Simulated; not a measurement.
The parent structure is VN in the rock salt structure (space group Fm-3m, No. 225; a = 4.117 Å). Axes: x, y, z lie along the cube axes.

Method: PBE, PAW, cutoff 420 eV, no spin-orbit coupling.

Base values:

```
Item                            Result
-----------------------------  -------
Shortest interatomic distance  2.058 Å
```

Modification: a free-standing slab of 7 layers (14 atoms, 2 a layer) is cut normal to the z axis, with 15 Å of vacuum and the in-plane cell held at bulk.

**Question.** What does the calculation give for the excess energy per area of both faces, change of the spacing d12 from its bulk value of 2.058 Å and shortest interatomic distance after the change?

**Answer.** The excess energy per area of both faces (slab less bulk energy over the cell's area: twice a surface energy) amounts to 1.4 J/m² (uncertain by up to 0.3 J/m²); the change of the spacing d12 from its bulk value of 2.058 Å is -1.7 %; the shortest interatomic distance falls by 0.147 Å (2.058 Å → 1.911 Å).

The excess energy carries the mismatch between the slab's and the bulk's meshes. Stability against distortions was not tested. Seeded moments were not kept for the base. The final runs are not spin-polarised.
